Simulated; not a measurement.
## Effective masses and thermopower of MgSe under load (space group P6_3mc)

Given:

```xyz
4
Lattice="4.3519 0.0000 0.0000 -2.1759 3.7689 0.0000 0.0000 0.0000 6.5362" Properties=species:S:1:pos:R:3 pbc="T T T"
Mg     2.1759     1.2563     3.2001
Mg     0.0000     2.5126     6.4683
Se     2.1759     1.2563     5.7871
Se     0.0000     2.5126     2.5190
```

All values below come from PBEsol with spin-orbit coupling, rigid bands (plane waves, PAW). Condition of this run: biaxial stress xx = yy = -2 GPa (compression positive) (the target of the relaxation). Geometry: cell and atoms relaxed with PBEsol, then loaded as said.

```json
{
 "band_gap": "2.10 eV",
 "electron conductivity mass (300 K, dilute)": "0.195 (x), 0.195 (y), 0.184 (z) mₑ",
 "hole conductivity mass (300 K, dilute)": "1.73 (x), 1.73 (y), 0.27 (z) mₑ",
 "effective density of states N_c (300 K)": "2.1e18 cm⁻³",
 "effective density of states N_v (300 K)": "1.9e19 cm⁻³",
 "density_of_states_mass_electrons": "0.190 mₑ",
 "density_of_states_mass_holes": "0.83 mₑ",
 "Seebeck coefficient, n-type 1e19 cm⁻³, 300 K": "-110 μV/K",
 "best n-type power factor at 300 K for τ = 10 fs (best axis; densities from 1e16 to 1e21 cm⁻³ tried, whether or not they can be reached)": "1.75 μW/(cm·K²) at 1e19 cm⁻³",
 "Seebeck coefficient, p-type 1e19 cm⁻³, 300 K": "279 μV/K",
 "best p-type power factor at 300 K for τ = 10 fs (best axis; densities from 1e16 to 1e21 cm⁻³ tried, whether or not they can be reached)": "9.1 μW/(cm·K²) at 3e19 cm⁻³"
}
```

Rigid bands; masses and Seebeck coefficients take one relaxation time τ for all states and one kind of carrier; polarons and phonon drag are left out.
